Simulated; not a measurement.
# CaBr₂ (Pnnm, No. 58)

Computed with PBE-D4 (plane waves, PAW).

Run with plane-wave cutoff 500 eV, scalar-relativistic PAW data made under PBE.

Cell (relaxed at this level):

```cif
data_Br4Ca2
_chemical_formula_sum 'Ca2 Br4'
_space_group_name_H-M_alt 'Pnnm'
_space_group_IT_number 58
_space_group_name_Hall '-P 2 2n'
_cell_length_a 6.48578
_cell_length_b 6.89384
_cell_length_c 4.30297
_cell_angle_alpha 90.000
_cell_angle_beta 90.000
_cell_angle_gamma 90.000
loop_
_atom_site_label
_atom_site_type_symbol
_atom_site_symmetry_multiplicity
_atom_site_Wyckoff_symbol
_atom_site_fract_x
_atom_site_fract_y
_atom_site_fract_z
_atom_site_occupancy
Ca1 Ca 2 a 0.00000 0.00000 0.00000 1
Br1 Br 4 g 0.25386 0.34569 0.00000 1
```

```
Quantity                Result
---------------  -------------
volume per atom  32.07 Å³/atom
```

The computed numbers hold no vibrational or temperature effects.

The program is a first-principles code.
